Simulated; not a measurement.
# H–O bond length (Å)

A. HCO2 (oxalic acid, Pbca)
B. HCO2 (oxalic acid, P2₁/c)

Plane-wave PAW calculations with the program, its default PAW set. Each column's cells are at rest at that level. The structures are the rest points that the relaxations reached, not proven lowest. Larger cells are relaxed from a start prepared with the learned potential CHGNet, on a coarser mesh till forces fall under 0.03 eV/Å, which some starts already meet. Atoms count as bonded under 1.18 times the sum of their covalent radii (1.35 for H and a metal); two metal atoms count in their first shell alone, and not where both have two or more other neighbours. Mean, with the range where bonds differ.

```tsv
cell	PBE+D3(BJ)	r2SCAN+D4 (own geometry)
A	1.01	[?]
B	1.028	1.011
```

**Question.** What belongs in the gaps?

**Answer.** 
- A, r2SCAN+D4 (own geometry): 1.00
